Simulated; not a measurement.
Start of a relaxation of (CdSe)6/(MgTe)6 wurtzite (0001) superlattice on CdSe (MgTe held in this type, which need not be the stable form):

```yaml
crystal:
  lattice:
    - [4.38280, 0.00000, 0.00000]
    - [-2.19140, 3.79562, 0.00000]
    - [0.00000, 0.00000, 44.63626]
  atoms:
    - { symbol: Cd, position: [0.33333, 0.66667, 0.00000] }
    - { symbol: Se, position: [0.33333, 0.66667, 0.06027] }
    - { symbol: Cd, position: [0.66667, 0.33333, 0.08015] }
    - { symbol: Se, position: [0.66667, 0.33333, 0.14042] }
    - { symbol: Cd, position: [0.33333, 0.66667, 0.16029] }
    - { symbol: Se, position: [0.33333, 0.66667, 0.22056] }
    - { symbol: Cd, position: [0.66667, 0.33333, 0.24044] }
    - { symbol: Se, position: [0.66667, 0.33333, 0.30071] }
    - { symbol: Cd, position: [0.33333, 0.66667, 0.32059] }
    - { symbol: Se, position: [0.33333, 0.66667, 0.38086] }
    - { symbol: Cd, position: [0.66667, 0.33333, 0.40073] }
    - { symbol: Se, position: [0.66667, 0.33333, 0.46100] }
    - { symbol: Mg, position: [0.33333, 0.66667, 0.48167] }
    - { symbol: Te, position: [0.33333, 0.66667, 0.54673] }
    - { symbol: Mg, position: [0.66667, 0.33333, 0.56819] }
    - { symbol: Te, position: [0.66667, 0.33333, 0.63325] }
    - { symbol: Mg, position: [0.33333, 0.66667, 0.65471] }
    - { symbol: Te, position: [0.33333, 0.66667, 0.71977] }
    - { symbol: Mg, position: [0.66667, 0.33333, 0.74123] }
    - { symbol: Te, position: [0.66667, 0.33333, 0.80629] }
    - { symbol: Mg, position: [0.33333, 0.66667, 0.82775] }
    - { symbol: Te, position: [0.33333, 0.66667, 0.89281] }
    - { symbol: Mg, position: [0.66667, 0.33333, 0.91427] }
    - { symbol: Te, position: [0.66667, 0.33333, 0.97933] }
```

Method: PBE (plane waves to 420 eV, PAW). No spin–orbit coupling. Its k-point mesh 6×6×1, Fermi–Dirac width 0.01 eV.

Held fixed: cell quantities a, b, angles; free forces relaxed under 0.02 eV/Å.

**Question.** What does it relax into, and how much energy is released?

**Answer.** The energy falls by 0.336 eV, and the end has space group P3m1, which the start had and the run cannot lower.

```yaml
crystal:
  lattice:
    - [4.38280, 0.00000, 0.00000]
    - [-2.19140, 3.79562, 0.00000]
    - [0.00000, 0.00000, 44.80373]
  atoms:
    - { symbol: Cd, position: [0.33333, 0.66667, 0.00359] }
    - { symbol: Se, position: [0.33333, 0.66667, 0.06314] }
    - { symbol: Cd, position: [0.66667, 0.33333, 0.08309] }
    - { symbol: Se, position: [0.66667, 0.33333, 0.14297] }
    - { symbol: Cd, position: [0.33333, 0.66667, 0.16295] }
    - { symbol: Se, position: [0.33333, 0.66667, 0.22284] }
    - { symbol: Cd, position: [0.66667, 0.33333, 0.24280] }
    - { symbol: Se, position: [0.66667, 0.33333, 0.30270] }
    - { symbol: Cd, position: [0.33333, 0.66667, 0.32263] }
    - { symbol: Se, position: [0.33333, 0.66667, 0.38253] }
    - { symbol: Cd, position: [0.66667, 0.33333, 0.40264] }
    - { symbol: Se, position: [0.66667, 0.33333, 0.46249] }
    - { symbol: Mg, position: [0.33333, 0.66667, 0.47908] }
    - { symbol: Te, position: [0.33333, 0.66667, 0.54191] }
    - { symbol: Mg, position: [0.66667, 0.33333, 0.56623] }
    - { symbol: Te, position: [0.66667, 0.33333, 0.62894] }
    - { symbol: Mg, position: [0.33333, 0.66667, 0.65327] }
    - { symbol: Te, position: [0.33333, 0.66667, 0.71598] }
    - { symbol: Mg, position: [0.66667, 0.33333, 0.74031] }
    - { symbol: Te, position: [0.66667, 0.33333, 0.80302] }
    - { symbol: Mg, position: [0.33333, 0.66667, 0.82736] }
    - { symbol: Te, position: [0.33333, 0.66667, 0.89007] }
    - { symbol: Mg, position: [0.66667, 0.33333, 0.91438] }
    - { symbol: Te, position: [0.66667, 0.33333, 0.97712] }
```
